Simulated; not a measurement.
# KNbO3, point defects

Base system: a 20-atom supercell of KNbO3 (space group P4mm, No. 99) at its relaxed geometry.

```
CELL_PARAMETERS angstrom
      3.96946    -3.96946    -4.06675
     -3.96946     3.96946    -4.06675
      3.96946     3.96946     4.06675
ATOMIC_POSITIONS crystal
  Nb 0.52574 0.52574 0.50000
  Nb 0.02574 0.02574 0.50000
  Nb 0.02574 0.52574 0.00000
  Nb 0.52574 0.02574 0.00000
  K  0.03316 0.03316 0.00000
  K  0.53316 0.53316 0.00000
  K  0.53316 0.03316 0.50000
  K  0.03316 0.53316 0.50000
  O  0.29710 0.29710 0.50000
  O  0.79710 0.79710 0.50000
  O  0.79710 0.29710 0.00000
  O  0.29710 0.79710 0.00000
  O  0.54550 0.29550 0.25000
  O  0.04550 0.79550 0.25000
  O  0.04550 0.29550 0.75000
  O  0.54550 0.79550 0.75000
  O  0.29550 0.54550 0.25000
  O  0.79550 0.04550 0.25000
  O  0.79550 0.54550 0.75000
  O  0.29550 0.04550 0.75000
```

One neutral defect a cell, atoms relaxed at fixed cell.

The values are results of PBEsol, PAW, 420 eV (without spin-orbit coupling), not measurements.

```tsv
variant	pressure	largest displacement of a host atom from its site in the perfect cell	gap of the supercell
perfect supercell	0.0 GPa	–	1.57 eV
S on a O site, symmetric start	10.2 GPa	0.29 Å	1.22 eV
K interstitial (started 1.76 Å from the nearest host atom)	8.6 GPa	1.12 Å	zero
K on a Nb site (antisite)	11.9 GPa	1.02 Å	0.21 eV
O on a K site (antisite)	0.0 GPa	0.13 Å	1.03 eV
```

The magnetic state is the one reached from the starting moments; the real material's order can differ, and small cells can't hold many antiferromagnetic ones. The cell is small, so the values are those of an ordered compound at a high defect concentration; dilute-limit values will differ. The mesh was chosen for an insulator and is coarse for the gapless case. Defects with a symmetric start kept the site's symmetry and may sit on a saddle; the others started slightly shaken. Seeded moments were not kept for S on a O site and K interstitial (started 1.76 Å from the nearest host atom). No Hubbard U is applied, and correlation can decide whether such a compound is a metal. This is not the structure that KNbO3 has at room temperature and ambient pressure.
